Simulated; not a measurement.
Take Cd in the hcp (Mg type) structure (space group P6_3/mmc, No. 194; a = 3.029 Å, c = 5.759 Å; relaxed with 0.1 eV smearing) as the base. Axes: x lies along a and z along c of the hexagonal cell.

Calculations: PBE (PAW, no spin-orbit coupling).

For the base:

Shortest interatomic distance: 3.029 Å
Pressure: 0.0 GPa

It is then changed as follows: uniaxial strain ε_xx = +1.50 %, all other strain components held at zero, atoms relaxed at fixed cell.

Problem. How does this affect the shortest interatomic distance?

Solution. The shortest interatomic distance goes up by 0.0114 Å, from 3.029 Å to 3.041 Å.

Problem. Estimate the effect on the pressure.

Solution. The pressure (mean of the normal stresses, compression positive) goes from zero to -0.7 GPa.

No phonon test of stability was made.
